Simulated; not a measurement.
A bare Ir wire along [100], 25 atoms a period, stretched and compressed along its axis from its relaxed period of 3.754 Å, atoms relaxed at each length.

All values below come from PBE (plane waves to 420 eV, PAW). Mesh 1×1×16. No spin polarisation, so a magnetic state wasn't tested. Isolated but for its images some 11 Å away. An idealised model, cut from the bulk lattice. It keeps the symmetry and period of its start, so it need not be a minimum against all distortions. Values not marked SOC lack spin–orbit coupling. Buckling under compression is shut out by symmetry and the short period. Energies are free energies at a Fermi–Dirac width of 0.05 eV, from the unstrained cell.

| strain (%) | energy (meV a period) | axial force (nN) |
|---|---|---|
| -3.0 | +309 | -8.75 |
| -1.5 | +77 | -4.42 |
| 0.0 | 0 | +0.02 |
| +1.5 | +81 | +4.49 |
| +3.0 | +320 | +9.02 |
| +6.0 | +1252 | +17.37 |

The slope of the force at zero strain is 300 nN.
